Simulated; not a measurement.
We consider BaTiO₃ (Amm2, No. 38, 5 atoms in the cell; start mp-5777), described by dielectric-dependent PBEsol hybrid (plane waves, PAW).

Run with plane-wave cutoff 460 eV, 6×6×6 k mesh, Fermi–Dirac smearing 0.01 eV, no spin polarisation, scalar-relativistic PAW data made under PBE.

Cell (relaxed with PBEsol):

Space group Amm2 (No. 38); a = 3.950 Å, b = 5.656 Å, c = 5.677 Å, α = β = γ = 90.00°

| atom | site | symmetry | x | y | z |
|---|---|---|---|---|---|
| Ba | 2a | mm2 | 0.0000 | 0.0000 | 0.0036 |
| Ti | 2b | mm2 | 0.5000 | 0.5000 | 0.0164 |
| O | 4e | m.. | 0.5000 | 0.2544 | 0.2359 |
| O | 2a | mm2 | 0.0000 | 0.0000 | 0.4880 |
(The calculation used a cell of 5 atoms; values per cell refer to that cell.)

### Question
Give the computed band gap and smallest direct gap on the k points sampled.

### Answer

- band gap: 3.56 eV (on the SCF k mesh)
- smallest direct gap on the k points sampled: 3.86 eV

Note: cell and atoms aren't relaxed at this level (largest force component 0.17 eV/Å, pressure -2.4 GPa).

Spin–orbit coupling is not included.

The computed numbers hold no vibrational or temperature effects.

The result took roughly 7 core-minutes.

A start named mp-… is a Materials Project structure, which need not be a measured phase.
